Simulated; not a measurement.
Phonon-limited resistivity of PdSb (P6_3/mmc) against temperature in μΩ·cm, PBEsol, DFPT electron-phonon coupling, linearised Boltzmann equation run with an electronic-structure code, harmonic crystal at a fixed cell. x, y and z are the axes of this cell:
```
PdSb
1.0
    4.08860     0.00000     0.00000
   -2.04430     3.54083     0.00000
    0.00000     0.00000     5.56834
Sb Pd
2 2
Cartesian
  0.00000   2.36055   1.39209
  2.04430   1.18028   4.17626
  0.00000   0.00000   0.00000
  0.00000   0.00000   2.78417
```

```
T      ρ (x, y)  ρ (z)
-----  --------  -----
50 K       1.47   1.60
77 K          ?    3.2
100 K       4.1    4.6
150 K       6.7    7.5
200 K       9.2   10.3
250 K      11.7   13.1
273 K      12.9   14.4
300 K      14.2   15.9
350 K      16.6      ?
400 K         ?     21
500 K        24     27
600 K        29     32
```

### Question
Complete the blanks.

### Answer

- 77 K, ρ (x, y): 2.9
- 350 K, ρ (z): 18.6
- 400 K, ρ (x, y): 19.1

A metal at this level (no band gap). Only scattering by harmonic phonons is included (no impurities, grain boundaries, electron-electron scattering or thermal expansion). Spin-orbit coupling is left out. The squared frequency of the phonon mode least converged on the k mesh is uncertain by 12 %. Halving the electron mesh (24x24x16) moves the resistivity by up to 4 %. Smearing 0.20 eV; phonons on a 4x4x3 q mesh, which this run doesn't test and which matters most at low temperature.

Formula and space group known from diffraction (Crystallography Open Database), not checked to be the room-temperature form: PdSb (P6_3/mmc).
